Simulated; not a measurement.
## Point defect Cl_O in wurtzite ZnO

Computed with PBE, PAW (plane waves to 420 eV). Cell: 96 sites, 3×2×2 repeats of a cell of 8 atoms; final energies on a 2×2×2 shifted mesh. Site at the start: the O site. Charged cells carry a point-charge image correction with potential alignment at far atoms. Dielectric constants: PBE linear response of the host. Host gap at this level: 0.74 eV. These values are not converged in cell size to better than tenths of an eV. PBE underestimates the host's gap, which shifts levels and can delocalise carriers. Spin–orbit coupling is left out. Each state is the lowest found from its start.

Formation energies E_f are given with the Fermi level at the valence-band maximum. Chemical conditions: O-rich (Δμ(O) = 0.00 eV, Δμ(Cl) = -0.37 eV, bounded by ZnCl2 (I-42d); only phases computed here count, gases as isolated molecules at 0 K); Zn-rich (Δμ(O) = -2.85 eV, Δμ(Cl) = -1.79 eV, bounded by ZnCl2 (I-42d); only phases computed here count, gases as isolated molecules at 0 K). Reference phases: Cl: Cl2 molecule in a box, O: O2 molecule in a box.

Charges with a result: +1, 0, −1. Others weren't obtained, and one of them could lie lower, also by skipping a charge.

```csv
charge,moment (μB),largest move off a lattice site (Å),image correction with alignment (eV),"E_f, O-rich (eV)","E_f, Zn-rich (eV)"
+1,not spin-polarised,0.45,0.27,0.80,-0.62
0*,quenched,0.45,–,–,–
−1*,not spin-polarised,0.46,–,–,–
```

* At this level the carrier isn't localised at the defect: at charge 0 electrons occupy the conduction band; at charge −1 electrons occupy the conduction band. Such a state is shallow or no state of the defect, and this cell gives it no level.

Starting moments that weren't kept: charge 0 began with 1 μB and ended with 0.0.

Flagged in the runs: a doubtful potential alignment, a host whose relaxation on this sampling wasn't shown to rest, a strain field that reaches the edge of the cell.
